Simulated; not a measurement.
**Response to strain in KBr**

Base system: KBr in the rock salt structure (space group Fm-3m, No. 225; a = 6.7055 Å). Axes: x, y, z lie along the cube axes.

Strains are applied to the cell and any free atomic positions relax; under biaxial strain the out-of-plane vector relaxes too.

Level of theory: PBE (PAW; 420 eV plane waves; no spin-orbit coupling).

Candidates:
(a) biaxial strain +2.00 %, plane normal [001], relaxed out of plane
(b) biaxial strain −1.50 %, plane normal [001], relaxed out of plane
(c) biaxial strain −2.50 %, plane normal [001], relaxed out of plane
(d) biaxial strain −0.50 %, plane normal [001], relaxed out of plane
(e) biaxial strain +2.50 %, plane normal [001], relaxed out of plane

For the base:

- Band gap = 4.31 eV

Problem. Order them by band gap, lowest first.

Solution. (e) biaxial strain +2.50 %, plane normal [001], relaxed out of plane (4.21 eV), (a) biaxial strain +2.00 %, plane normal [001], relaxed out of plane (4.23 eV), (d) biaxial strain −0.50 %, plane normal [001], relaxed out of plane (4.33 eV), (b) biaxial strain −1.50 %, plane normal [001], relaxed out of plane (4.37 eV), (c) biaxial strain −2.50 %, plane normal [001], relaxed out of plane (4.41 eV)

Stability against distortions was not tested.
